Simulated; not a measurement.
## What biaxial strain −3.00 %, plane normal [001], relaxed out of plane does to ScCuO2

Take ScCuO₂ (space group P6_3/mmc, No. 194; a = 3.203 Å, c = 11.284 Å) as the base. Axes: x lies along a and z along c of the hexagonal cell.

Now apply this change: biaxial strain −3.00 %, plane normal [001], relaxed out of plane (Cartesian); in-plane vectors clamped, the third vector and the atoms free.

The values are results of PBEsol/PAW, spin-orbit coupling left out, not measurements. Settings: 12×12×3 k-points, 0.05 eV Fermi–Dirac smearing.

Volume per atom: 11.99 Å³ (base 12.53 Å³)
Pressure (mean of the normal stresses, compression positive): 50.9 kbar (base 0.0 kbar)
Band gap: 2.20 eV (base 2.33 eV)
Gap character: direct at M (base direct at M)
Out-of-plane strain: +1.68 %
Ratio −ε⊥/ε∥: 0.56

Final structure (turned so that z lies along the plane normal):

```yaml
crystal:
  lattice:
    - [3.10678, 0.00000, 0.00000]
    - [1.55339, 2.69055, 0.00000]
    - [0.00000, 0.00000, 11.47426]
  atoms:
    - { symbol: Cu, position: [0.33333, 0.33333, 0.25000] }
    - { symbol: Cu, position: [0.66667, 0.66667, 0.75000] }
    - { symbol: Sc, position: [0.00000, 0.00000, 0.00000] }
    - { symbol: Sc, position: [0.00000, 0.00000, 0.50000] }
    - { symbol: O, position: [0.33333, 0.33333, 0.09173] }
    - { symbol: O, position: [0.66667, 0.66667, 0.59173] }
    - { symbol: O, position: [0.33333, 0.33333, 0.40827] }
    - { symbol: O, position: [0.66667, 0.66667, 0.90827] }
```

Cost of the whole job for the changed cell (relaxation, final SCF and bands): roughly 50 core-seconds.

Whether these cells are dynamically stable was not tested. No Hubbard U is applied. All final runs are without spin polarisation.
